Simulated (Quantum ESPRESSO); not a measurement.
## Quantum ESPRESSO run on Ti10CuSn6 (P-31m, 17 atoms in the cell): self-consistent single point

Computed with PBEsol, SSSP 1.1.2 efficiency (PBE) pseudopotentials (plane waves; Quantum ESPRESSO).

This input was run:

```fortran
&control
 calculation = 'scf',
 prefix = 'Ti10CuSn6',
 outdir = './out',
 pseudo_dir = './',
 tprnfor = .true.,
 tstress = .true.,
/
&system
 ibrav = 0,
 nat = 17,
 ntyp = 3,
 ecutwfc = 50,
 ecutrho = 400,
 occupations = 'smearing',
 smearing = 'cold',
 degauss = 0.0147,
 input_dft = 'pbesol',
/
&electrons
 conv_thr = 1.0d-10,
/
ATOMIC_SPECIES
Ti    47.8670  ti_pbe_v1.4.uspp.F.UPF
Cu    63.5460  Cu_pbe_v1.2.uspp.F.UPF
Sn   118.7100  Sn_pbe_v1.uspp.F.UPF
ATOMIC_POSITIONS alat
Ti    0.5000000000    0.2886751346    0.3372108010
Ti    0.0000000000    0.5773502692    0.3372108010
Ti    0.0000000000    0.5773502692    0.0000000000
Ti    0.5000000000    0.2886751346    0.0000000000
Ti    0.3688500000    0.6388669404    0.1621916511
Ti    0.1311500000    0.2271584634    0.5122299510
Ti    0.2623000000    0.0000000000    0.1621916511
Ti    0.7377000000    0.0000000000    0.5122299510
Ti   -0.1311500000    0.2271584634    0.1621916511
Ti   -0.3688500000    0.6388669404    0.5122299510
Cu    0.0000000000    0.0000000000    0.3372108010
Sn    0.1927900000    0.3339220752    0.1718021589
Sn    0.3072100000    0.5321033286    0.5026194431
Sn    0.6144200000    0.0000000000    0.1718021589
Sn    0.3855800000    0.0000000000    0.5026194431
Sn   -0.3072100000    0.5321033286    0.1718021589
Sn   -0.1927900000    0.3339220752    0.5026194431
K_POINTS automatic
3 3 4  0 0 0
CELL_PARAMETERS angstrom
   8.0318290272     0.0000000000     0.0000000000
  -4.0159145136     6.9557679764     0.0000000000
   0.0000000000     0.0000000000     5.4168390000
```

The program printed (abridged):

```
     Message from routine setup:
     using ibrav=0 with symmetry is DISCOURAGED, use correct ibrav instead
     G-vector sticks info
     --------------------
     sticks:   dense  smooth     PW     G-vecs:    dense   smooth      PW
     Sum        6355    3181    889               275819    97511   14485

     bravais-lattice index     =            0
     lattice parameter (alat)  =      15.1780  a.u.
     unit-cell volume          =    2042.2179 (a.u.)^3
     number of atoms/cell      =           17
     number of atomic types    =            3
     number of electrons       =       223.00
     number of Kohn-Sham states=          134
     kinetic-energy cutoff     =      50.0000  Ry
     charge density cutoff     =     400.0000  Ry
     scf convergence threshold =      1.0E-10
     mixing beta               =       0.7000
     number of iterations used =            8  plain     mixing
     Exchange-correlation= PBESOL
                           (   1   4  10   8   0   0   0)

     crystal axes: (cart. coord. in units of alat)
               a(1) = (   1.000000   0.000000   0.000000 )
               a(2) = (  -0.500000   0.866025   0.000000 )
               a(3) = (   0.000000   0.000000   0.674422 )

     reciprocal axes: (cart. coord. in units 2 pi/alat)
               b(1) = (  1.000000  0.577350 -0.000000 )
               b(2) = (  0.000000  1.154701  0.000000 )
               b(3) = (  0.000000 -0.000000  1.482752 )

     ./ti_pbe_v1.4.uspp.F.UPF
     Pseudo is Ultrasoft + core correction, Zval = 12.0
     Using radial grid of  851 points,  6 beta functions with:
     Q(r) pseudized with  6 coefficients,  rinner =    1.000   1.000   1.000
                                                       1.000   1.000

     ./Cu_pbe_v1.2.uspp.F.UPF
     Pseudo is Ultrasoft + core correction, Zval = 19.0
     Using radial grid of  867 points,  6 beta functions with:
   [... lines left out ...]

     number of k points=    10  Marzari-Vanderbilt smearing, width (Ry)=  0.0147
                       cart. coord. in units 2pi/alat
        k(    1) = (   0.0000000   0.0000000   0.0000000), wk =   0.0555556
        k(    2) = (   0.0000000   0.0000000   0.3706880), wk =   0.1111111
        k(    3) = (   0.0000000   0.0000000  -0.7413760), wk =   0.0555556
        k(    4) = (   0.0000000   0.3849002   0.0000000), wk =   0.3333333
        k(    5) = (   0.0000000   0.3849002   0.3706880), wk =   0.6666667
        k(    6) = (   0.0000000   0.3849002  -0.7413760), wk =   0.3333333
        k(    7) = (   0.3333333   0.5773503   0.0000000), wk =   0.1111111
        k(    8) = (   0.3333333   0.5773503   0.3706880), wk =   0.1111111
        k(    9) = (   0.3333333   0.5773503  -0.7413760), wk =   0.1111111
        k(   10) = (  -0.3333333  -0.5773503   0.3706880), wk =   0.1111111

     Dense  grid:   275819 G-vectors     FFT dimensions: ( 100, 100,  72)

     Smooth grid:    97511 G-vectors     FFT dimensions: (  72,  72,  48)

     Initial potential from superposition of free atoms

     starting charge     205.9993, renormalised to     223.0000

     negative rho (up, down):  1.394E-02 0.000E+00
     Self-consistent Calculation

     iteration #  1     ecut=    50.00 Ry     beta= 0.70
     Davidson diagonalization with overlap
     ethr =  1.00E-02,  avg # of iterations =  3.0

     negative rho (up, down):  1.003E-02 0.000E+00

     total energy              =   -2495.11861389 Ry
     estimated scf accuracy    <     105.08424956 Ry

     iteration #  2     ecut=    50.00 Ry     beta= 0.70
     Davidson diagonalization with overlap
     ethr =  1.00E-02,  avg # of iterations =  7.6

     negative rho (up, down):  1.067E-02 0.000E+00

     total energy              =   -2475.46282590 Ry
     estimated scf accuracy    <     861.92819303 Ry

     iteration #  3     ecut=    50.00 Ry     beta= 0.70
     Davidson diagonalization with overlap
     ethr =  1.00E-02,  avg # of iterations =  7.7

     negative rho (up, down):  1.161E-02 0.000E+00

     total energy              =   -2568.26831287 Ry
     estimated scf accuracy    <      49.34242124 Ry

   [... 19 blocks of this kind left out ...]

     iteration # 23     ecut=    50.00 Ry     beta= 0.70
     Davidson diagonalization with overlap
     ethr =  6.75E-13,  avg # of iterations =  2.4

     negative rho (up, down):  7.621E-03 0.000E+00

     total energy              =   -2571.51826443 Ry
     estimated scf accuracy    <          1.1E-10 Ry

     iteration # 24     ecut=    50.00 Ry     beta= 0.70
     Davidson diagonalization with overlap
     ethr =  1.00E-13,  avg # of iterations =  4.8

     negative rho (up, down):  7.621E-03 0.000E+00
     End of self-consistent calculation

          k = 0.0000 0.0000 0.0000 ( 12263 PWs)   bands (ev):

   -98.6401 -56.0550 -56.0247 -56.0247 -42.5799 -42.5748 -42.5748 -42.5696
   -42.5696 -42.5683 -42.1962 -42.1960 -42.0705 -42.0705 -18.9408 -18.9264
   -18.9172 -18.9163 -18.9163 -18.9065 -18.9065 -18.9018 -18.9018 -18.8690
   -18.8690 -18.8482 -18.8482 -18.8463 -18.8419 -18.8313 -18.8313 -18.8206
   -18.7011 -18.6890 -18.5650 -18.5650 -18.5640 -18.5640 -18.4485 -18.4485
   -18.4481 -18.4481 -18.0249 -18.0241  -6.5256  -6.5187  -6.5187  -6.5037
    -6.5003  -6.4979  -6.4979  -6.4964  -6.4893  -6.4893  -6.4638  -6.4638
    -6.4566  -6.4559  -6.4559  -6.4514  -6.4514  -6.4346  -6.4346  -6.4344
    -6.4256  -6.4237  -6.4237  -6.4100  -6.4079  -6.4079  -6.4017  -6.3881
    -6.3881  -6.3801   4.0964   5.8460   5.8460   7.0253   7.0253   7.7375
     9.2060   9.6133  10.0214  10.5326  10.5326  10.8310  10.8310  10.8682
    10.9290  10.9290  11.3462  11.3462  11.5610  11.5610  12.3352  12.3664
    12.3664  12.6327  12.6327  12.9350  12.9350  13.2511  13.2656  13.2903
    13.3524  13.4551  13.4551  13.8069  13.8416  13.9373  13.9373  14.0318
    14.1960  14.1960  14.7183  14.7183  14.9807  15.0915  15.0915  15.4795
    15.7263  15.7263  15.7688  15.7688  15.9165  15.9627  15.9627  16.0871
    16.1678  16.1678  16.3479  16.3479  16.3760  16.7570

          k = 0.0000 0.0000 0.3707 ( 12161 PWs)   bands (ev):

   -98.6401 -56.0550 -56.0247 -56.0247 -42.5783 -42.5741 -42.5741 -42.5702
   -42.5702 -42.5699 -42.1871 -42.1870 -42.0798 -42.0797 -18.9398 -18.9286
   -18.9224 -18.9224 -18.9103 -18.9103 -18.9035 -18.8971 -18.8971 -18.8811
   -18.8811 -18.8530 -18.8412 -18.8385 -18.8385 -18.8225 -18.8225 -18.8176
   -18.6075 -18.6017 -18.5590 -18.5590 -18.5580 -18.5580 -18.4555 -18.4555
   -18.4552 -18.4552 -18.1267 -18.1265  -6.5375  -6.5315  -6.5315  -6.5046
    -6.5007  -6.5007  -6.4894  -6.4734  -6.4722  -6.4722  -6.4688  -6.4688
    -6.4628  -6.4628  -6.4563  -6.4415  -6.4415  -6.4360  -6.4313  -6.4313
    -6.4283  -6.4283  -6.4279  -6.4185  -6.4039  -6.4039  -6.4034  -6.3895
   [... lines left out ...]
     the Fermi energy is    14.2786 ev
!    total energy              =   -2571.51826443 Ry
   [... lines left out ...]
     atom    6 type  1   force =    -0.00289502   -0.00501432    0.00039814
     atom    7 type  1   force =    -0.00579004   -0.00000000   -0.00039814
     atom    8 type  1   force =     0.00579004    0.00000000    0.00039814
     atom    9 type  1   force =     0.00289502   -0.00501432   -0.00039814
     atom   10 type  1   force =    -0.00289502    0.00501432    0.00039814
     atom   11 type  2   force =     0.00000000    0.00000000    0.00000000
     atom   12 type  3   force =    -0.00092946   -0.00160987    0.00131808
     atom   13 type  3   force =     0.00092946    0.00160987   -0.00131808
     atom   14 type  3   force =     0.00185892   -0.00000000    0.00131808
     atom   15 type  3   force =    -0.00185892   -0.00000000   -0.00131808
     atom   16 type  3   force =    -0.00092946    0.00160987    0.00131808
     atom   17 type  3   force =     0.00092946   -0.00160987   -0.00131808

     Total force =     0.015273     Total SCF correction =     0.000009

     negative rho (up, down):  7.621E-03 0.000E+00
          total   stress  (Ry/bohr**3)                   (kbar)     P=       13.21
   0.00007962   0.00000000   0.00000000           11.71        0.00        0.00
   0.00000000   0.00007962  -0.00000000            0.00       11.71       -0.00
   0.00000000   0.00000000   0.00011018            0.00        0.00       16.21

   JOB DONE.
```

The run converged in 24 iterations.

The starting cell comes from a database of computed structures (which also holds hypothetical and non-ambient phases and stackings), without a prior relaxation at this level. Its lattice was rescaled by a random factor within 2.5 % of one. Spin polarisation is off.

Cost on one core of a shared machine: roughly 10 min.
